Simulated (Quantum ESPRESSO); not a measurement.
Quantum ESPRESSO 7.5, DFT, PBE, plane waves, PseudoDojo 0.5 standard norm-conserving PBE (local tails restored to the Coulomb form): Fe(100) slab of 3 layers, 1x1, unrelaxed, 3 atoms, spin-polarised from a ferromagnetic start (nspin = 2, starting_magnetization 0.3 on Fe). Basis and mesh were picked for this test and aren't claimed converged.

```json
{
  "cell": "2.87, 2.87, 18.87 Å; 90, 90, 90°",
  "task": "scf",
  "k mesh": "5×5×1",
  "ecutwfc": "90 Ry",
  "ecutrho": "360 Ry",
  "occupations": "smearing",
  "smearing": "mv",
  "degauss": "0.02 Ry",
  "conv_thr": "3e-09 Ry",
  "tprnfor": "true",
  "tstress": "false",
  "k-point pools (-nk)": "4",
  "diagonalization": "david (default)",
  "k-points computed (for each spin)": "6",
  "bands": "29",
  "electrons": "48",
  "G-vectors of the density": "120707",
  "FFT grid": "36×36×216",
  "symmetry_operations": "16"
}
```

One run each.

All on 8 ranks. Base settings, kept where nothing else is said: mixing_mode = plain (default), mixing_beta = 0.7 (default), mixing_ndim = 8 (default). The settings tried:
- mixing_ndim = 16
- mixing_mode = TF, mixing_beta = 1
- mixing_beta = 0.1
- mixing_mode = local-TF, mixing_beta = 0.4
- mixing_beta = 1
- mixing_mode = local-TF, mixing_beta = 0.2
- mixing_mode = TF, mixing_beta = 0.4
- mixing_mode = TF, mixing_beta = 0.2
- mixing_ndim = 4
- mixing_mode = local-TF
- mixing_mode = TF, mixing_beta = 0.1
- the base settings
- mixing_mode = local-TF, mixing_beta = 0.1
- mixing_beta = 0.2
- mixing_beta = 0.4
- mixing_ndim = 2
- mixing_mode = TF

### Question
Predict which of these converge in the fewest SCF iterations.

### Answer
Fewest SCF iterations, with those close behind: mixing_beta = 0.4 (15); mixing_mode = local-TF (16). Most among those that reach the base run's result: mixing_mode = TF, mixing_beta = 0.1 (63). All converged.

| setting | SCF iterations | end |
|---|---|---|
| mixing_beta = 0.4 | 15 | converged |
| mixing_mode = local-TF | 16 | converged |
| mixing_beta = 0.2 | 19 | converged |
| mixing_mode = local-TF, mixing_beta = 0.4 | 19 | converged |
| mixing_ndim = 4 | 19 | converged |
| the base settings | 20 | converged |
| mixing_ndim = 16 | 22 | converged |
| mixing_mode = local-TF, mixing_beta = 0.2 | 24 | converged |
| mixing_beta = 0.1 | 25 | converged |
| mixing_beta = 1 | 25 | converged |
| mixing_mode = TF, mixing_beta = 1 | 28 | converged |
| mixing_mode = TF | 29 | converged |
| mixing_mode = TF, mixing_beta = 0.4 | 31 | converged |
| mixing_mode = local-TF, mixing_beta = 0.1 | 34 | converged |
| mixing_ndim = 2 | 39 | converged |
| mixing_mode = TF, mixing_beta = 0.2 | 47 | converged |
| mixing_mode = TF, mixing_beta = 0.1 | 63 | converged |
